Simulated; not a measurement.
Starting geometry of a relaxation of a model of amorphous Ge$_{18}$Ga$_{4}$Se$_{42}$, as a machine-learned potential (CHGNet) left it. It is a model cell: composition and starting density were chosen by hand, and all elements were melted together.

```
CELL_PARAMETERS angstrom
     12.57920     0.00000     0.00000
      0.00000    12.57920     0.00000
      0.00000     0.00000    12.57920
ATOMIC_POSITIONS crystal
  Ge 0.79960 0.13149 0.30340
  Ge 0.68451 0.83266 0.32099
  Ge 0.60483 0.30867 0.48052
  Ge 0.51171 0.01876 0.39289
  Ge 0.44291 0.48338 0.51620
  Ge 0.35891 0.03387 0.79094
  Ge 0.53333 0.24766 0.15831
  Ge 0.14511 0.60850 0.16016
  Ge 0.29087 0.60003 0.66585
  Ge 0.97856 0.26164 0.89578
  Ge 0.59344 0.20724 0.77189
  Ge 0.60361 0.89996 0.80598
  Ge 0.88099 0.63234 0.25672
  Ge 0.79855 0.42222 0.85082
  Ge 0.21176 0.45530 0.89681
  Ge 0.00489 0.16295 0.18337
  Ge 0.41273 0.52408 0.12577
  Ge 0.85515 0.95283 0.89522
  Ga 0.17295 0.00649 0.96641
  Ga 0.64599 0.70754 0.04490
  Ga 0.09105 0.73088 0.85979
  Ga 0.13197 0.86958 0.65941
  Se 0.68945 0.29202 0.29595
  Se 0.91328 0.11031 0.79526
  Se 0.29960 0.60521 0.47259
  Se 0.92471 0.34864 0.72730
  Se 0.79951 0.71573 0.41361
  Se 0.16496 0.03829 0.76216
  Se 0.00070 0.73282 0.69342
  Se 0.37984 0.35670 0.21307
  Se 0.77648 0.86413 0.73573
  Se 0.62081 0.36081 0.88204
  Se 0.41327 0.29494 0.48286
  Se 0.77690 0.60479 0.78573
  Se 0.62593 0.49784 0.46406
  Se 0.39463 0.49038 0.93666
  Se 0.07259 0.57004 0.97671
  Se 0.31509 0.68879 0.15143
  Se 0.72710 0.00035 0.42495
  Se 0.97079 0.17993 0.37185
  Se 0.87784 0.36426 0.01992
  Se 0.46573 0.53016 0.70184
  Se 0.83707 0.09387 0.11899
  Se 0.23368 0.87350 0.48648
  Se 0.59129 0.56729 0.16714
  Se 0.48479 0.06627 0.20582
  Se 0.03250 0.87311 0.98054
  Se 0.04069 0.74239 0.24083
  Se 0.53443 0.74780 0.89218
  Se 0.16526 0.27897 0.94997
  Se 0.71248 0.86429 0.13939
  Se 0.81139 0.62782 0.96796
  Se 0.95550 0.46764 0.33574
  Se 0.36136 0.96240 0.96467
  Se 0.16894 0.45982 0.71004
  Se 0.27124 0.75429 0.78071
  Se 0.16865 0.08353 0.15190
  Se 0.06639 0.94379 0.47602
  Se 0.50150 0.82496 0.36657
  Se 0.63375 0.06744 0.90051
  Se 0.11676 0.43980 0.24782
  Se 0.40361 0.21478 0.75062
  Se 0.69865 0.20522 0.61046
  Se 0.47462 0.94171 0.66869
```

All values below come from PBE-D3(BJ), scalar-relativistic without spin-orbit coupling, PAW (unnamed code default set, large-core Se) (plane waves to 420 eV). Sampling: one k-point at (1/4, 1/4, 1/4); Fermi-Dirac width 0.05 eV; no spin polarisation. The cell may change its volume and shape.

Cut-offs for bonds: Ge-Ge 2.85 Å, Ge-Ga 2.90 Å, Ge-Se 2.92 Å, Ga-Ga 2.93 Å, Ga-Se 2.90 Å, Se-Se 2.76 Å.

Q: What does the relaxation do?

A: The energy falls by 61 meV/atom in 36 steps, and the largest force component goes from 0.96 to 0.028 eV/Å. The calculation finished and met its thresholds. The volume changes by -7.4 %, to 1843.9 Å³ (the energy change holds a step of up to some meV/atom where a fresh plane-wave basis is taken at the new cell). Stress components of up to 0.0 GPa stay. Mean coordination at one set of cut-offs (metal atoms count anions alone where O, N, F or Cl are present): Ge 3.72 to 3.78, Ga 4.25 to 4.00, Se 2.14 to 2.19.

Q: Which 12 atoms move most, and how (Å, apart from the cell's own change and a common shift)?

A: 
| atom | dx | dy | dz |
|---|---|---|---|
| Se58 | -0.30 | 0.28 | -1.42 |
| Se51 | 0.81 | -1.06 | 0.49 |
| Se27 | 1.19 | -0.44 | 0.55 |
| Se53 | -0.31 | -0.14 | -1.25 |
| Se42 | 0.41 | 1.18 | 0.28 |
| Se49 | -0.41 | 0.51 | 1.04 |
| Se59 | 0.76 | -0.72 | 0.44 |
| Se33 | 0.02 | 1.13 | -0.01 |
| Ge2 | 0.72 | -0.47 | 0.66 |
| Ge5 | 0.50 | 0.91 | 0.27 |
| Se57 | -0.71 | 0.48 | -0.62 |
| Se32 | -0.27 | 0.27 | -0.98 |
